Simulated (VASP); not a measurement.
**CaO: energy against the displacement of an atom**

CaO (rock salt, Fm-3m, 13.140 Å³/atom and stress up to 0.13 GPa in the relaxed cell, cube axes along x, y and z) under a displacement u of the O atom at (2.360, 2.360, 2.360) Å, one of 2 in the cell, and of all its periodic images, along (0, 0, 1). LDA in VASP (plane waves, PAW), 600 eV, 12×12×12 Γ-centred mesh, Gaussian smearing 0.05 eV; the cell and the other atoms are held. Against the start cell, which lies near the measured one, the relaxed cell differs by -5.5 % in volume; the values below rest on it.

Here q stands for square of the displacement and y for E less E0.

```csv
square of the displacement (Å²),E less E0 (meV/cell)
0.0000,0.0
0.0004,0.7
0.0016,2.9
0.0049,9.0
0.0324,?
```

Fit y of the 4 rows that show it with a straight line. Means: q 0.0017250, y 3.15. About the means, the sum of products is 0.027285 and the sum of squares of q is 1.4827e-5; the slope is their ratio. Least squares gives y = -0.02 + 1840·q. Residuals (row less fit): 0.02, -0.02, -0.02, 0.00; standard error 0.02 (degrees of freedom: 2). By symmetry the energy is the same for u and −u. Twice the slope estimates the force constant of this zone-centre displacement, 3.68 ± 0.01 eV/Å² (the error is that of the fit alone; anharmonic stiffening puts this value slightly above the harmonic limit).

Estimate the missing y (q = 0.0324); what did the run itself give?

y = -0.02 + 1840 × 0.0324 = 59.60 meV/cell. The calculation gives 65.5 meV/cell, 5.90 meV/cell above the prediction (9.0 % of the range of y in the table). The row lies outside the fitted rows, so this is an extrapolation. The scatter of the fitted rows lies at the last printed digit.

A polynomial of degree 2 through the 6 other runs of the series gives 65.5 there, so most of the miss is curvature that the fit leaves out. Rows are the converged runs of the series near zero and its far end, less any whose ions stayed unrelaxed beside relaxed ones; series whose fitted rows scatter by over a few per cent of the range, as at a crossing or softening among them, aren't shown in this form. Most that stay on the fit to the last digits aren't either.
